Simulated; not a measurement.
**BaHfO3: band gap against strain**

BaHfO3 (cubic perovskite, Pm-3m, 14.884 Å³/atom at rest, cube axes along x, y and z) under a strain ε along a cube axis (axis z), the other axes held. PBE in a plane-wave DFT program (PAW, default set), 420 eV, 8×8×8 Γ-centred mesh, Fermi-Dirac smearing 0.05 eV; ions are relaxed within the symmetry of each cell. Gaps are the smallest over the k-mesh and a band path, without spin-orbit coupling; in all rows the valence edge lies at about 1.3 Å⁻¹ from Γ and the conduction edge at Γ.

Here s stands for strain and Eg for gap.

```csv
strain (%),gap (eV)
0.00,3.62
0.60,3.59
1.20,3.56
1.80,3.53
3.00,?
```

**Question.** Using a straight line, estimate the missing Eg at s = 3.00 from the other rows, showing the fit.

**Answer.** Means: s 0.90000, Eg 3.575. About the means, the sum of products is -0.090000 and the sum of squares of s is 1.8000; the slope is their ratio. Least squares gives Eg = 3.620 - 0.0500·s. Residuals (row less fit): 0.000, 0.000, 0.000, 0.000; standard error 0.000 (degrees of freedom: 2). Over these rows the gap moves by -5.0 ± 0.2 eV per unit strain. At the withheld row, Eg = 3.620 - 0.0500 × 3.0 = 3.470 eV. The calculation gives 3.48 eV, 0.010 eV above the prediction (7.1 % of the range of Eg in the table). The row lies outside the fitted rows, so this is an extrapolation. The fitted rows scatter only by rounding.

The primitive cell can neither tilt nor turn polar against its symmetry, as such crystals can under strain. Spin-orbit coupling is left out, which can shift this property for BaHfO3. Rows are the converged runs of the series near zero and its far end; series whose fitted rows scatter by over a few per cent of the range, as at a crossing or softening among them, aren't shown in this form. Most that stay on the fit to the last digits aren't either.
